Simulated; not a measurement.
Habitual settings against a tight run: ZnO (P6_3mc, 12 atoms in the cell)

Self-consistent single point.

```
ZnO
1.0
    3.13923     0.00000     0.00000
   -1.56961     2.71865     0.00000
    0.00000     0.00000    15.40406
Zn O
6 6
Cartesian
  0.00000   0.00000   0.00000
  0.00000   0.00000   7.70203
  1.56962   0.90622  12.83543
  0.00000   1.81243   5.13340
  1.56962   0.90622   2.56478
  0.00000   1.81243  10.26681
  0.00000   0.00000  13.47239
  0.00000   0.00000   5.77036
  1.56962   0.90622  10.90376
  0.00000   1.81243   3.20173
  1.56962   0.90622   0.63927
  0.00000   1.81243   8.34130
```

Computed with PBE, PAW files (plane waves).

Base settings: basis.ecutwfc = 420 eV; kpoints.mp_grid.grid = 6 6 2; hamiltonian.xc = pbe; hamiltonian.pseudopotentials = {kind: paw} (the program's default PAW files); scf.occupations.method = cold; scf.occupations.width = 0.2 eV.

Tight run (finer mesh or higher cutoff; not a proven limit): basis.ecutwfc: 420 eV → 590 eV; kpoints.mp_grid.grid: 6 6 2 → 9 9 3; scf.convergence.dr2_threshold: default (1e-07 eV) → 1e-09 eV; width narrowed by the program to 0.1210 eV. It gave top of the valence band (on the code's own zero) 8.48 eV; gap on the k-point mesh 0.82 eV; pressure 19.69 GPa; largest force (vector length) 0.115 eV/Å.

Quick runs, as changes from the base:
- A: width narrowed by the program to 0.1140 eV
- B: basis.ecutwfc: 420 eV → 250 eV; kpoints.mp_grid.grid: 6 6 2 → 3 3 3; width narrowed by the program to 0.0956 eV
- C: kpoints.mp_grid.grid: 6 6 2 → 4 4 4; scf.occupations.method: cold → fermi_dirac

Energies are extrapolated to zero smearing width, which holds to low order in the width alone.

Gaps are read on each run's own mesh, which may miss the band edges.

The count of work is k-points × plane waves × bands × iterations; it is no time. 

Pressures in the table are the program's without its Pulay estimate, at a fixed set of plane waves; the tight run's value above holds the estimate.

The starting cell was generated: these elements placed on a structure prototype, without a prior relaxation; it need not be a known phase or ordering of this composition. Its lattice was rescaled by a random factor within 2.5 % of one. In the base run, with a pressure of about 20 GPa the cell is away from its equilibrium volume at this level.

```tsv
run	energy less tight (meV/atom)	pressure less tight (GPa)	largest miss in a force vector (eV/Å)	gap on the mesh less tight (eV)	count of work / tight
A	5.5	-0.44	0.001	-0.004	0.28
B	1211.3	-96.49	0.067	-0.092	0.059
C	11.5	-0.35	0.008	-0.006	0.20
```

Among the runs at the tight run's level, the energy misses run from 5.5 to 1211.3 meV/atom.

Left out of this page: 2 runs of the series unsound by tests on forces, stress, charge or solver warnings; 1 run of the series outside the window shown, repeating another row's setting, or not comparable.

Keys are those of the program.
